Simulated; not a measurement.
The reference is PbTiO3 (space group P4mm, No. 99; a = 3.842 Å, c = 4.487 Å).

The values are results of r2SCAN/PAW, no spin-orbit coupling, not measurements.

Before the change:

The pressure is -0.01 GPa.

Perturbation: an isotropic linear strain of +2.31 %; the atoms relax in the strained cell.

**Question.** What happens to the energy relative to the base and pressure?

**Answer.** The energy goes up by 19 meV/atom; the pressure (mean of the normal stresses, compression positive) decreases by 5.87 GPa (-0.01 GPa → -5.88 GPa).

Whether these cells are dynamically stable was not tested. The final runs are not spin-polarised.
